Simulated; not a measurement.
Relaxation of the outer planes of the (110) (indexed on the two-atom tetragonal cell) surface of TiAl in its 1x1 cell (cut with top plane Al + Ti, bottom plane Al + Ti), outermost plane spacing 2.00 Å in the ideal cut.

All values below come from PBE (plane waves to 420 eV, PAW).

Slab: 12 atoms, Al6Ti6, 10.0 Å thick at the start (thin: gaps and levels are the slab's own); k 10x9x1, smearing 0.1 eV, dipole-corrected; all atoms relaxed; start symmetry kept, larger cells not searched; no spin, no spin-orbit, no U.

```json
[
 {"plane": "1", "atoms": "Al + Ti", "bulk spacing to the next (Å)": "1.998", "relaxed spacing (Å)": "?", "change (%)": "?", "rumpling (Å)": "?"},
 {"plane": "2", "atoms": "Al + Ti", "bulk spacing to the next (Å)": "1.998", "relaxed spacing (Å)": "2.009", "change (%)": "0.6", "rumpling (Å)": "0.05 (Al outermost)"}
]
```

### Question
What belongs in the gaps?

### Answer

- 1, relaxed spacing (Å): 1.954
- 1, change (%): -2.2
- 1, rumpling (Å): 0.03 (Al outermost)
